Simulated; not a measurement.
A dielectric-response calculation of SnO (P4/nmm, 4 atoms in the cell) with the program.

Method: PBEsol, PAW files made with PBE (plane waves).

```xyz
4
Lattice="3.7810 0.0000 0.0000 0.0000 3.7810 0.0000 0.0000 0.0000 4.8158" Properties=species:S:1:pos:R:3 pbc="T T T"
Sn     1.8905     0.0000     3.6696
Sn     0.0000     1.8905     1.1462
O      1.8905     1.8905     0.0000
O      0.0000     0.0000     0.0000
```

Reference input (self-consistent single point, DFT, PBEsol, plane waves, PAW files made with PBE): basis.ecutwfc = 420 eV; kpoints.mp_grid.grid = 7 7 5; hamiltonian.xc = pbesol; hamiltonian.pseudopotentials = {kind: paw} (the program's default PAW files); scf.occupations.method = fermi_dirac; scf.occupations.width = 0.02 eV. This run's input differs from it in these lines:

Input:
```diff
@@ -14,3 +14,3 @@
 kpoints:
-  mp_grid: { grid: [7, 7, 5] }
+  mp_grid: { grid: [6, 6, 4], shift: [0.5, 0.5, 0.5] }
 hamiltonian:
@@ -19,7 +19,5 @@
 scf:
-  occupations: { method: fermi_dirac, width: 0.02 }
-output:
-  forces: true
-  eigenvalues: true
-  stress: true
+  occupations: { method: fixed }
+dielectric:
+  field_mesh: kpoints
```

Log, with long lists cut:

```
SCF iter   1: F=—  HF=-13022.190401 eV  |F-HF|=—  |Δ(HF+E_count)|=         —  Δρ=5.22e-2  dr2=2.47e0  ethr=3.10e-3  ⟨swp⟩=4.9  Hψ=3468  notcnv=0  defer=64
all-band conjugate gradients solve this SCF's bands
preconditioner: auto → Resta (q_TF=auto, 2.492 Å⁻¹)
SCF iter   2: F=—  HF=-13021.659848 eV  |F-HF|=—  |Δ(HF+E_count)|=   5.31e-1  Δρ=2.46e-2  dr2=4.83e-1  ethr=3.10e-3  ⟨swp⟩=3.0  Hψ=1971  notcnv=0  defer=66
   [... lines left out ...]
SCF iter   7: F=—  HF=-13021.568475 eV  |F-HF|=—  |Δ(HF+E_count)|=   3.10e-5  Δρ=4.97e-5  dr2=1.87e-6  ethr=9.81e-8  ⟨swp⟩=2.0  Hψ=1570  notcnv=0  defer=8
SCF iter   8: F=—  HF=-13021.568476 eV  |F-HF|=—  |Δ(HF+E_count)|=   9.97e-7  Δρ=1.67e-5  dr2=1.90e-7  ethr=4.67e-9  ⟨swp⟩=2.0  Hψ=1146  notcnv=0
SCF iter   9: F=—  HF=-13021.568476 eV  |F-HF|=—  |Δ(HF+E_count)|=   3.23e-8  Δρ=3.58e-6  dr2=8.31e-9  ethr=4.76e-10  ⟨swp⟩=2.0  Hψ=1568  notcnv=0
SCF iter  10: F=-13021.568476 eV  HF=-13021.568476 eV  |F-HF|=3.27e-11  |Δ(HF+E_count)|=  1.44e-10  Δρ=4.29e-7  dr2=8.10e-11  ethr=1.00e-12  ⟨swp⟩=4.8  Hψ=4023  notcnv=0
SCF 1 converged in 10 iterations: F = -13021.568476 eV  dr2 = 8.10e-11
WARN: response: filled and empty bands overlap between k-points by at least 0.060415 eV. The response is that of the bands as a fill by count takes them …
DFPT response loops at Γ: preconditioner auto → Resta (q_TF=auto, 2.492 Å⁻¹)  ε∞=10.1 (no band partly filled) …
   [... lines left out ...]
WARN: field response: the 6×6×4 k-mesh looks too coarse for the field response at k = (0.4167, 0.4167, 0.1250), direct gap 2.382 eV …
Free energy (F): -13021.568476 eV
Fermi energy:    10.077293 eV
   [... lines left out ...]
        -0.00000   -3.12702    0.00000
         0.00000    0.00000   -2.97208
    site 3:
        -3.12702    0.00000   -0.00000
        -0.00000   -3.12702    0.00000
         0.00000    0.00000   -2.97208
  Z* charge neutrality: 1.477e-5 e pre-enforcement
  k-mesh period / interband length: 22.7 Å / 2.00 Å = 11.33 at k = (0.4167, 0.4167, 0.1250), direct gap 2.382 eV — UNDER 14: by this measure the k-mesh is too coarse for the response
```

The run converged in 10 iterations. 

Summary of the result:
```
Quantity                                                                                                               Value
----------------------------------------------------------------------------------------  ----------------------------------
Free energy E − TS (on the zero of these files)                                                               -13021.5685 eV
Top of the valence band (on the code's own zero)                                                                    10.08 eV
Gap on the k-point mesh                                                                                              0.59 eV
ε∞ at this k-point mesh, which may be far from converged in small-gap cells (xx, yy, zz)                    8.46, 8.46, 7.23
Born charges at this mesh (mean of the diagonal, e)                                       Sn 3.08, Sn 3.08, O -3.08, O -3.08
```

The starting cell has typed, rounded lattice constants, without a prior relaxation at this level. Its lattice was rescaled by up to half a per cent. The shifted mesh does not hold Γ, so a gap read on it misses any band edge there.

Cost on one core of a shared machine: roughly 40 s.
